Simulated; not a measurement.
```
CELL_PARAMETERS angstrom
     -0.07428     3.00217     3.00217
      3.00217    -0.07428     3.00217
      3.00217     3.00217    -0.07428
ATOMIC_POSITIONS crystal
  Ga 0.99793 0.99793 0.99793
  Sb 0.25207 0.25207 0.25207
```

These are PBE with spin-orbit coupling, rigid bands (plane waves, PAW) values and carry that method's errors. Condition of this run: uniaxial stress along [111] of 2.7 GPa (compression positive) (the target of the relaxation). Geometry: cell and atoms relaxed with PBEsol, then loaded as said.

Is this a good metal at this level?

No. No gap shows, but r2SCAN opens one on the same cell, so the missing gap may be the functional's error (that test had no spin-orbit coupling). N(E_F) = 0.033 states/eV a cell at 300 K and the Drude plasma energy along the best axis is 0.58 eV, several times under that of a simple or noble metal.
